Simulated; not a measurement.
Registries of BP-ML on ZnO-ML (BP-ML is planar boron phosphide; ZnO-ML and BP-ML a predicted or substrate-bound sheet, here free; layers strained to one cell); energies are over the lowest registry tried, which need not be among these:

A. parallel, no shift; facing B atop Zn and P atop O
B. antiparallel, no shift; facing B atop O and P atop Zn
C. parallel, shifted by (2/3,1/3); facing P atop Zn
D. parallel, shifted by (1/3,2/3); facing B atop O

All values below come from PBE+D3(BJ) (plane waves to 420 eV, PAW). Spin–orbit coupling is left out; PBE gaps are too small against experiment. A dipole correction is on.

**Question.** Order them by energy over the lowest registry, lowest first.

**Answer.** C (0.0 meV/Å²), B (2.6 meV/Å²), D (3.3 meV/Å²), A (5.5 meV/Å²)
